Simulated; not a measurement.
# Several settings converged on Sc3SnB (Pm-3m, 5 atoms in the cell)

```xyz
5
Lattice="4.6400 0.0000 0.0000 0.0000 4.6400 0.0000 0.0000 0.0000 4.6400" Properties=species:S:1:pos:R:3 pbc="T T T"
Sc     2.3200     0.0000     2.3200
Sc     0.0000     2.3200     2.3200
Sc     2.3200     2.3200     0.0000
Sn     0.0000     0.0000     0.0000
B      2.3200     2.3200     2.3200
```

Base method: LDA (PW92), default PAW files made with PBE (plane waves).

Base settings: basis.ecutwfc = 420 eV; kpoints.mp_grid.grid = 7 7 7; hamiltonian.xc = lda; hamiltonian.pseudopotentials = {kind: paw} (the program's default PAW files); scf.occupations.method = fermi_dirac; scf.occupations.width = 0.1 eV.

Core times come from one kind of shared machine, to one figure; runs under 30 s give none.

**Zone-centre phonons against the cutoff**

In this ladder: phonons.method = dfpt.

The mesh stays at the base's, so the ladder's end is converged at best in this setting alone.

Frequencies are those of the unrelaxed cell, without the LO-TO term of polar crystals.

Only quantities that move along the ladder and can be compared are tabulated.

| basis.ecutwfc | highest zone-centre frequency (cm⁻¹) | lowest optical frequency (cm⁻¹) | core time / last (rough) |
|---|---|---|---|
| 210 eV | 437.7 | 132.8 | 0.2 |
| 250 eV | 462.4 | 107.9 | 0.2 |
| 295 eV | 471.4 | 114.0 | 0.4 |
| 355 eV | 470.4 | 114.9 | 0.4 |
| 420 eV | 469.4 | 114.7 | 0.5 |
| 630 eV | 469.6 | 114.7 | 1 |

Coarsest basis.ecutwfc that holds the lowest optical frequency within 10 cm⁻¹ of the last step, with all finer ones: 250 eV, at about 0.2 of the last step's time; the step before is off by 18 cm⁻¹.

Coarsest basis.ecutwfc that holds the highest zone-centre frequency within 10 cm⁻¹ of the last step, with all finer ones: 250 eV, at about 0.2 of the last step's time; the step before is off by 32 cm⁻¹.

**Zone-centre phonons against the mesh**

In this ladder: phonons.method = dfpt.

Frequencies are those of the unrelaxed cell, without the LO-TO term of polar crystals.

Only quantities that move along the ladder and can be compared are tabulated.

| kpoints.mp_grid.grid | highest zone-centre frequency (cm⁻¹) | lowest optical frequency (cm⁻¹) | core time / last (rough) |
|---|---|---|---|
| 2 2 2 | 466.2 | 106.5 | – |
| 4 4 4 | 457.3 | 112.9 | 0.04 |
| 6 6 6 | 468.7 | 115.0 | 0.09 |
| 9 9 9 | 466.8 | 114.5 | 0.2 |
| 13 13 13 | 467.4 | 114.4 | 1 |

Coarsest kpoints.mp_grid.grid that holds the lowest optical frequency within 5 cm⁻¹ of the last step, with all finer ones: 4 4 4, at about 0.04 of the last step's time; the step before is off by 8.0 cm⁻¹.

Coarsest kpoints.mp_grid.grid that holds the highest zone-centre frequency within 2 cm⁻¹ of the last step, with all finer ones: 6 6 6, at about 0.09 of the last step's time; the step before is off by 10 cm⁻¹.

On the base run: the starting cell comes from a database of computed structures (which also holds hypothetical and non-ambient phases and stackings), without a prior relaxation at this level. Its lattice was rescaled by up to half a per cent. In the base run, with a pressure of about -5 GPa the cell is away from its equilibrium volume at this level.

Left out of this page: 1 run of the series stopped by limits of time or memory.

Keys are those of the program.
